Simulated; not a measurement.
# The (001) surface of NbAs in its 1x1 cell (cut with top plane Nb, bottom plane As), outermost plane spacing 0.96 Å in the ideal cut

Method: PBE (plane waves to 420 eV, PAW).

Set-up: 8 atoms, As4Nb4, 9.8 Å thick at the start (thin: gaps and levels are the slab's own); mesh 11x11x1; 0.1 eV smearing; dipole correction on; all atoms relaxed; start symmetry kept, larger cells not searched; no spin, no spin-orbit, no U.

```json
{
  "surface energy (mean of two unlike faces)": "1.95 J/m^2",
  "surface energy before relaxation (mean of two unlike faces)": "2.01 J/m²",
  "work_function_of_the_top_face": "3.89 eV",
  "energy_released_by_relaxation": "0.093 eV",
  "cost": "roughly 6 core-minutes"
}
```
